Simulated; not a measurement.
```yaml
crystal:
  lattice:
    - [2.79001, 0.00000, 0.00000]
    - [-1.39501, 2.41622, 0.00000]
    - [0.00000, 0.00000, 22.81726]
  atoms:
    - { symbol: Pd, position: [0.00000, 0.00000, 0.00025] }
    - { symbol: Pd, position: [0.33333, 0.66667, 0.10057] }
    - { symbol: Pd, position: [0.66667, 0.33333, 0.20032] }
    - { symbol: Pd, position: [0.00000, 0.00000, 0.30016] }
    - { symbol: Pd, position: [0.33333, 0.66667, 0.40000] }
    - { symbol: Pd, position: [0.66667, 0.33333, 0.49984] }
    - { symbol: Pd, position: [0.00000, 0.00000, 0.59968] }
    - { symbol: Pd, position: [0.33333, 0.66667, 0.69943] }
    - { symbol: Pd, position: [0.66667, 0.33333, 0.79975] }
    - { symbol: Pd, position: [0.33333, 0.66667, 0.90000] }
```

These are PBE (plane waves to 420 eV, PAW) values and carry that method's errors. Scalar-relativistic, without spin–orbit coupling. Its k-point mesh 27×27×5, Fermi–Dirac width 0.1 eV.

**Question.** This stack holds a planar fault. Which, and at what energy?

**Answer.** 1 × extrinsic fault in 3C of Pd, layers hccccccchc; about 140 mJ/m² each.
